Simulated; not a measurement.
The reference is Lu in the hcp (Mg type) structure (space group P6_3/mmc, No. 194; a = 3.506 Å, c = 5.482 Å; relaxed with 0.1 eV smearing). Axes: x lies along a and z along c of the hexagonal cell.

Perturbation: tensile biaxial strain of 4.65 % in the plane normal to [001], as in epitaxy on a mismatched substrate; the out-of-plane cell vector and the atoms relax.

Levels (PAW): PBE (420 eV, scalar-relativistic without spin-orbit coupling); PBE+SOC (420 eV, with spin-orbit coupling).

The geometry is relaxed with PBE.

```
Property         Value
------------  --------
PBE pressure  -2.8 GPa
```

What does PBE+SOC give at this geometry for the pressure?

The pressure drops by 0.25 GPa, from -2.8 GPa to -3.1 GPa.

Single points use the geometry relaxed with PBE. Differences between runs with and without spin-orbit coupling are approximate. Whether these cells are dynamically stable was not tested.
